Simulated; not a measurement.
Consider LiNbO₃ (space group R3c, No. 161).

LiNbO3 is modelled in the trigonal space group R3c, hexagonal axes (No. 161), Pearson symbol hR10. Lattice parameters: a = b = 5.135 Å, c = 13.825 Å, α = β = 90.00°, γ = 120.00°. Li on 6a is coordinated by 3 O at 2.052 Å and 3 O at 2.238 Å. Nb on 6a has 3 O at 1.882 Å and 3 O at 2.116 Å (octahedral). O on 18b sees 1 Nb at 1.882 Å and 1 Nb at 2.116 Å and 1 Li at 2.052 Å and 1 Li at 2.238 Å. (Neighbours: up to the widest gap in distance over summed covalent radii, below 1.35, at either atom; cation-cation and far metal-metal contacts left out.)
(The calculation used a cell of 10 atoms; values per cell refer to that cell.)

The values are results of PBEsol (PAW, without spin-orbit coupling), not measurements.

For the base:

```
Property           Result
---------------  --------
Volume per atom  10.52 Å³
```

Perturbation: H takes the place of Li on all its sites; the structure is relaxed again within R3c, which keeps H on the threefold axis.

Tabulated Pauling electronegativity and covalent radius: Li 0.98, 1.28 Å; H 2.20, 0.31 Å.

Q: Predict the new volume per atom.

A: The volume per atom falls by 1.55 Å³ (10.52 Å³ → 8.97 Å³).

Gaps are Kohn–Sham eigenvalue differences; semilocal functionals usually give less than the measured gap. Whether these cells are dynamically stable was not tested. As relaxed here, NbHO3 is a hypothetical phase, not in the database extracts checked: the symmetry holds each H at 1.45 Å from three O, where a real hydroxide would form one short O–H bond, so its volume may differ.
